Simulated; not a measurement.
# Response to strain in MoTe2

Base system: MoTe2 (space group P6_3/mmc, No. 194; a = 3.497 Å, c = 13.696 Å; layered, stacked along the Cartesian z axis).

Strains are applied to the cell and any free atomic positions relax.

Calculations: Kohn–Sham DFT with the PBE-D3(BJ) functional, run with PAW and 420 eV plane waves, no SOC.

Candidates:
(a) isotropic strain +1.20 %
(b) isotropic strain +2.40 %
(c) isotropic strain +1.80 %
(d) isotropic strain +0.60 %

Notes on the quantities. energy relative to the base: free energy F.

**Question.** Order them by energy relative to the base, highest first. Roughly how does this energy grow with the strain?

**Answer.** (b) isotropic strain +2.40 % (+18 meV/atom), (c) isotropic strain +1.80 % (+10 meV/atom), (a) isotropic strain +1.20 % (+4.7 meV/atom), (d) isotropic strain +0.60 % (+1.2 meV/atom). The energy grows roughly as the square of the strain, as expected around a relaxed cell.

Stability against distortions was not tested.
